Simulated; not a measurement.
Adsorption energy and surface dipole of F on the 1x1 (111) surface of fcc Ag, one in a 3x3 cell, started at the site 'top Ag', worked from the runs' numbers; total energies count from the potentials' own zero.

All values below come from PBE (plane waves to 420 eV, PAW).

Slab: 37 atoms, 7.1 Å thick at the start under the adsorbate (thin: gaps and levels are the slab's own); k 4x4x1, smearing 0.1 eV, dipole-corrected; 18 atoms held, the rest relaxed; symmetry of the start imposed; no spin, no spin-orbit, no U, no dispersion correction. At the end it is bonded to Ag. The imposed symmetry keeps F right above an Ag atom, so this needn't be its most stable site; halogens on Ag(111) usually prefer the hollows.

```tsv
quantity	value
slab with the adsorbate	-274061.317 eV
clean slab, same cell and mesh	-273253.739 eV
reference, ½ F2(g)	-805.593 eV
area of the cell	67.07 Å²
change of the step from the bottom to the top vacuum level	1.123 eV
```

**Question.** What is the adsorption energy against this reference?

**Answer.** E(slab + adsorbate) − E(slab) − E(reference) = -1.99 eV, so in this state the adsorbate is more stable than in the reference, at a coverage of 1.49 a nm².

**Question.** What dipole does adsorption add to the slab along the outward normal (Helmholtz relation, ε₀ = 0.005526 e/(V·Å))?

**Answer.** p = −ε₀·A·ΔV = -0.416 e·Å = -2.00 D; its negative end points to the vacuum, which raises the vacuum level.
